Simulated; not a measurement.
HgS: tensor shear ε_xy = +0.68 %

Base system: HgS (space group P3_221, No. 154; a = 4.467 Å, c = 9.759 Å; made of chains). Axes: x lies along a and z along c of the hexagonal cell.

It is then changed as follows: a pure shear with ε_xy = ε_yx = 0.0068; the atoms relax in the strained cell.

Computed with PBE/PAW, scalar-relativistic without spin-orbit coupling, earlier PAW set. Settings: 9×9×4 k-points, 0.05 eV Fermi–Dirac smearing.

The volume per atom remains 28.10 Å³ and the space group goes from P3_221 (No. 154) to P1 (No. 1). The shortest interatomic distance remains 2.373 Å and the energy hardly moves. The pressure (mean of the normal stresses, compression positive) remains 0.00 GPa and the band gap is still 1.83 eV. The gap character is indirect, X → Γ and the smallest direct gap is still 1.87 eV. The electron mass changes from 0.43 mₑ along c, 1.2 mₑ across (at Γ) to 0.43 mₑ along z, 1.2 mₑ across (at Γ) and the valley order (the lowest conduction-band minima on the path, energy above the VBM, named in the base's zone) is Γ 1.83 eV; M (1/2, 1/2, 0) 2.37 eV; M (0, 1/2, 0) 2.37 eV; M (1/2, 0, 0) 2.38 eV. The largest internal atomic displacement amounts to 0.015 Å and the stress (xx, yy, zz, yz, xz, xy; compression positive) comes out as (0.00, 0.01, 0.01, 0.00, 0.04, -0.07) GPa.

Final structure:

```yaml
crystal:
  lattice:
    - [4.46674, 0.03037, 0.00000]
    - [-2.20706, 3.85312, 0.00000]
    - [0.00000, 0.00000, 9.75908]
  atoms:
    - { symbol: Hg, position: [0.77045, 0.00191, 0.66646] }
    - { symbol: Hg, position: [0.00097, 0.76928, 0.33343] }
    - { symbol: Hg, position: [0.22934, 0.23029, 0.00011] }
    - { symbol: S, position: [0.44471, 0.99606, 0.16670] }
    - { symbol: S, position: [0.99799, 0.44786, 0.83333] }
    - { symbol: S, position: [0.55654, 0.55460, 0.49997] }
```

Spin-orbit coupling, missing from the scalar runs, can matter with Hg. Masses are band curvatures over ±0.01 Å⁻¹ around the edge. Whether these cells are dynamically stable was not tested. No dispersion term is included, though the crystal is made of layers, chains or molecules, so its spacings can come out too wide. k-point labels follow each cell's own Brillouin zone.
